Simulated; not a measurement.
For GeS₂ (I-42d, No. 122, 6 atoms in the cell; start mp-7582), PBE-D4 (PAW) gives:

- lattice constant a: 5.430 Å
- lattice parameter c: 9.317 Å

Problem. What does r²SCAN (PAW) give for the same quantities?

Solution. 
- lattice constant a: 5.687 Å (goes up by 4.7 %)
- lattice parameter c: 8.998 Å (shrinks by 3.4 %)

Changes are worked out from the printed values.

Unless a cell is named, each level is at its own relaxed cell (PBE-D4 22.89, r²SCAN 24.25 Å³/atom).

Caveats: the relaxation could not lower the start's symmetry, so the cell can be a saddle point above a distorted one (PBE-D4, r²SCAN). The program's density-functional and Hartree–Fock values are scalar-relativistic unless marked +SOC, with PAW data made under PBE.

A start named mp-… is a Materials Project structure, which need not be a measured phase.

The program is an electronic-structure code.
